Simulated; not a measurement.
Consider the following.

End structure of a Al slab with (110) faces (48 atoms a cell, 8 planes), at the in-plane lattice given:

```xyz
48
Lattice="8.1000 0.0000 0.0000 0.0000 8.5913 0.0000 0.0000 0.0000 31.0000" Properties=species:S:1:pos:R:3 pbc="T T T"
Al     2.0250     1.4319     8.0000
Al     6.0750     1.4319     8.0000
Al     2.0250     4.2957     8.0000
Al     6.0750     4.2957     8.0000
Al     2.0250     7.1595     8.0000
Al     6.0750     7.1595     8.0000
Al     0.0000     0.0000     9.4319
Al     4.0500     0.0000     9.4319
Al     0.0000     2.8638     9.4319
Al     4.0500     2.8638     9.4319
Al     0.0000     5.7276     9.4319
Al     4.0500     5.7276     9.4319
Al     2.0250     1.4319    10.8638
Al     6.0750     1.4319    10.8638
Al     2.0250     4.2957    10.8638
Al     6.0750     4.2957    10.8638
Al     2.0250     7.1595    10.8638
Al     6.0750     7.1595    10.8638
Al     0.0000    -0.0005    12.3074
Al     4.0498    -0.0007    12.3074
Al     0.0001     2.8632    12.3078
Al     4.0505     2.8629    12.3075
Al    -0.0003     5.7272    12.3076
Al     4.0496     5.7273    12.3078
Al     2.0249     1.4306    13.8012
Al     6.0753     1.4305    13.8009
Al     2.0248     4.2946    13.8005
Al     6.0745     4.2944    13.8002
Al     2.0246     7.1582    13.8004
Al     6.0749     7.1581    13.8004
Al     0.0003    -0.0020    15.2287
Al     4.0493    -0.0021    15.2284
Al    -0.0005     2.8619    15.2280
Al     4.0495     2.8619    15.2282
Al    -0.0002     5.7261    15.2283
Al     4.0494     5.7260    15.2282
Al     2.0243     1.4298    16.7209
Al     6.0741     1.4284    16.7186
Al     2.0238     4.2940    16.7189
Al     6.0744     4.2928    16.7185
Al     2.0249     7.1574    16.7208
Al     6.0747     7.1555    16.7198
Al    -0.0010    -0.0029    18.0383
Al     4.0499    -0.0030    18.0382
Al    -0.0017     2.8611    18.0382
Al     4.0496     2.8618    18.0379
Al    -0.0006     5.7246    18.0387
Al     4.0495     5.7238    18.0385
```

Slab: 48 atoms; k 4x4x1, smearing 0.1 eV, dipole-corrected; 18 atoms held, the rest relaxed; no symmetry held; no spin, no spin-orbit, no U.

Task: What work function of the top face does PBE give?

Result: 4.13 eV
